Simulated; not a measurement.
A structure of (Ba,Pb)ZrO3 alloy cell Ba3PbZr4O12 (perovskite start) off equilibrium:

```yaml
crystal:
  lattice:
    - [4.24805, 4.25953, -0.00654]
    - [-4.24641, 4.25789, -0.00754]
    - [0.00100, -0.01409, 8.49036]
  atoms:
    - { symbol: Ba, position: [0.00103, 0.00203, 0.00199] }
    - { symbol: Ba, position: [0.99545, 0.99692, 0.49750] }
    - { symbol: Ba, position: [0.49579, 0.49553, 0.00537] }
    - { symbol: Pb, position: [0.44127, 0.44026, 0.51428] }
    - { symbol: Zr, position: [0.50038, 0.99621, 0.25040] }
    - { symbol: Zr, position: [0.50146, 0.99254, 0.75091] }
    - { symbol: Zr, position: [0.99522, 0.50151, 0.25071] }
    - { symbol: Zr, position: [0.99250, 0.50219, 0.75055] }
    - { symbol: O, position: [0.50143, 0.00869, 0.99880] }
    - { symbol: O, position: [0.49479, 0.02795, 0.50007] }
    - { symbol: O, position: [0.00170, 0.49728, 0.99907] }
    - { symbol: O, position: [0.03058, 0.50054, 0.49993] }
    - { symbol: O, position: [0.24970, 0.75780, 0.24214] }
    - { symbol: O, position: [0.26534, 0.74277, 0.75215] }
    - { symbol: O, position: [0.75613, 0.25186, 0.24732] }
    - { symbol: O, position: [0.74254, 0.26551, 0.74699] }
    - { symbol: O, position: [0.25489, 0.25639, 0.25356] }
    - { symbol: O, position: [0.24865, 0.24908, 0.74366] }
    - { symbol: O, position: [0.75952, 0.76090, 0.24966] }
    - { symbol: O, position: [0.77379, 0.77465, 0.74882] }
```

Computed with PBE (plane waves to 420 eV, PAW). Spin–orbit coupling is left out. Its k-point mesh 4×4×3, Fermi–Dirac width 0.01 eV.

Problem. What forces act on the atoms (eV/Å, in the order given), and what is the pressure?

Solution. 
| atom | Fx | Fy | Fz |
|---|---|---|---|
| Ba1 | 0.001 | -0.012 | 0.054 |
| Ba2 | -0.002 | -0.063 | 0.010 |
| Ba3 | -0.006 | -0.080 | 0.016 |
| Pb4 | 0.022 | 0.227 | -0.115 |
| Zr5 | 0.034 | -0.082 | 0.125 |
| Zr6 | 0.077 | -0.065 | -0.066 |
| Zr7 | -0.033 | -0.061 | 0.089 |
| Zr8 | -0.086 | -0.098 | -0.022 |
| O9 | -0.026 | 0.037 | 0.009 |
| O10 | 0.050 | -0.019 | -0.025 |
| O11 | 0.029 | 0.051 | -0.046 |
| O12 | -0.060 | -0.024 | 0.020 |
| O13 | -0.057 | 0.059 | -0.089 |
| O14 | -0.073 | 0.026 | 0.117 |
| O15 | 0.069 | -0.001 | -0.095 |
| O16 | 0.062 | 0.058 | 0.117 |
| O17 | 0.017 | 0.044 | -0.171 |
| O18 | -0.027 | -0.007 | 0.098 |
| O19 | -0.017 | 0.021 | -0.120 |
| O20 | 0.025 | -0.009 | 0.093 |

Pressure: -2.40 GPa.
